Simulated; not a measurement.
**Cohesive energy of rock-salt ZrN at several levels of theory**

No measured value is used here.

```json
[
 {"level (code)": "LDA", "value (eV/atom)": "8.77", "cell (Å³/atom)": "11.58"},
 {"level (code)": "PBE", "value (eV/atom)": "7.47", "cell (Å³/atom)": "12.13"},
 {"level (code)": "PBEsol", "value (eV/atom)": "8.05", "cell (Å³/atom)": "11.79"},
 {"level (code)": "HSE06", "value (eV/atom)": "7.15", "cell (Å³/atom)": "11.87"},
 {"level (code)": "PBE0", "value (eV/atom)": "7.13", "cell (Å³/atom)": "11.87"}
]
```

The free Zr atom was taken with two unpaired electrons under LDA and PBE, but with four under PBEsol, HSE06 and PBE0. The real atom's ground state has two, so the last three values rest on another atomic state, and differences between the two groups partly reflect this. HSE06, PBE0: the free atom's electronic state is in doubt. Each level is taken at its own relaxed cell. Cutoffs and k meshes differ between the levels. The program's density-functional and Hartree–Fock values are scalar-relativistic unless marked +SOC, with PAW data made under PBE.

The program is a code for electronic structure.
